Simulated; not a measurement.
Related cells compared by their band gap.

Cell A: TiO2 (rutile, P4₂/mnm), 6 atoms in the cell; spin state with PBE: run without spin, k-point mesh 12×8×8 on the run's own vectors.
TiO2 is taken in the tetragonal space group P4₂/mnm (No. 136), the rutile structure, Pearson symbol tP6. Conventional cell: a = b = 4.6433 Å, c = 2.9639 Å, α = β = γ = 90.00°. Ti on 2a is coordinated by 6 O at 1.958–2.004 Å (octahedral). O on 4f sees 3 Ti at 1.958–2.004 Å (trigonal planar). (Neighbours: up to the widest gap in distance over summed covalent radii, below 1.35, at either atom; cation-cation and far metal-metal contacts left out.)

Cell B: MnO2 (rutile, P4₂/mnm), 6 atoms in the cell; spin state with PBE: moments up on 1 and down on 1 atoms, net moment 0.0 μB a cell, k-point mesh 12×8×8 on the run's own vectors.
```
CELL_PARAMETERS angstrom
      0.00000     0.00000     2.87098
      3.12852    -3.12852     0.00000
      3.12852     3.12852     0.00000
ATOMIC_POSITIONS crystal
  Mn 0.00000 0.00000 0.00000
  Mn 0.50000 0.50000 0.50000
  O  0.00000 0.69563 0.30437
  O  0.50000 0.19563 0.19563
  O  0.00000 0.30437 0.69563
  O  0.50000 0.80437 0.80437
```
Directions of the spins with PBE, in the order of the atoms (0 for none): + - 0 0 0 0.

Computed with an electronic-structure code (plane waves, PAW), the program's default PAW set, cutoff 420 eV. The structures are at rest with PBE. Neutral cells; Fermi-Dirac smearing of at most 0.05 eV in the solids, energies taken to zero width. The structures are the rest points that the relaxations reached, not proven lowest. No Hubbard U is applied. No search over spin orders was made beyond those shown. A dispersion term ran beside these levels; it doesn't touch the electrons. Gaps are highest filled to lowest empty Kohn-Sham level on the run's k-point mesh, states of defects and surfaces included; edges off the mesh make the true gap smaller, and under 0.08 eV counts as none.

Question: Give the band gap (eV) at the level PBE, cell by cell.

Answer: 
```tsv
cell	PBE
A	1.86 (direct)
B	none
```

With PBE the value of A exceeds that of B by 1.86 eV.

The program is an electronic-structure code.
